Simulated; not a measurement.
System: cubic perovskite CsPbF₃. Method: r²SCAN+SOC (plane waves, PAW).

Numerical settings: plane-wave cutoff 560 eV, 8×8×8 k mesh, Fermi–Dirac smearing 0.01 eV, PAW data made under PBE.

Computed at the level's own relaxed cell.

Question: Estimate the Γ–Γ gap, band gap and pressure derivative B′ of the bulk modulus that the calculation returns.

Answer: 
* **Γ–Γ gap**: 8.79 eV
* **band gap**: 2.06 eV (direct)
* **pressure derivative B′ of the bulk modulus**: 4.8

The computed numbers hold no vibrational or temperature effects.

It cost very roughly 30 core-minutes of CPU time.
